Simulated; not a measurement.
# TiSi2 under a change: Si → C

Start from TiSi2 (space group Fddd, No. 70; a = 4.780 Å, b = 8.232 Å, c = 8.522 Å).

One thing is altered: full substitution Si → C; the structure is relaxed again.

Method: Kohn–Sham DFT with the r2SCAN functional, run with PAW and 500 eV plane waves, no spin-orbit coupling, earlier PAW set. Γ-centred 15×15×15 mesh, Fermi–Dirac width 0.05 eV, for the changed cell.

```tsv
quantity	base	changed	shift
volume per atom	13.97 Å³	8.90 Å³	-5.07 Å³
density	4.12 g/cm³	4.47 g/cm³	+0.35 g/cm³
space group	Fddd (No. 70)	Fddd (No. 70)	–
band gap	zero	zero	–
```

Stability against distortions was not tested. As relaxed here, TiC2 is a hypothetical phase, not in the database extracts checked. All final runs are without spin polarisation. On relaxing, the carbon atoms of TiC2 paired into C–C dimers (1.51 Å), so it has left the parent's structure type although the space group is the same.
